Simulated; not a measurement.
Start from a 20-atom supercell of LaAlO₃ (space group R-3c, No. 167; a = 5.413 Å, c = 13.193 Å (hexagonal axes)) at its relaxed geometry.

The values are results of PBE (PAW; 420 eV plane waves; without spin-orbit coupling), not measurements.

Before the change:

| Property | Value |
|---|---|
| Gap of the supercell | 4.02 eV |
| Pressure | 0.0 GPa |

Perturbation: a neutral P on a Al site, atoms relaxed at fixed cell, starting from a slightly rattled geometry.

Tabulated Pauling electronegativity and covalent radius: Al 1.61, 1.21 Å; P 2.19, 1.07 Å.

Predict the new gap of the supercell, shift of the substituted atom off its lattice site and pressure.

The gap of the supercell falls by 2.527 eV (4.02 eV → 1.50 eV); the shift of the substituted atom off its lattice site is 0.31 Å; the pressure goes from zero to 10.4 GPa.

Other magnetic orders, which the real material may have, were not ruled out. The cell is small, so the values are those of an ordered compound at a high defect concentration; dilute-limit values will differ. Starting moments died away, wholly or in part, for P on a Al site; another magnetic solution may exist. The defect cell is spin-polarised and ends with 0.0 μB.
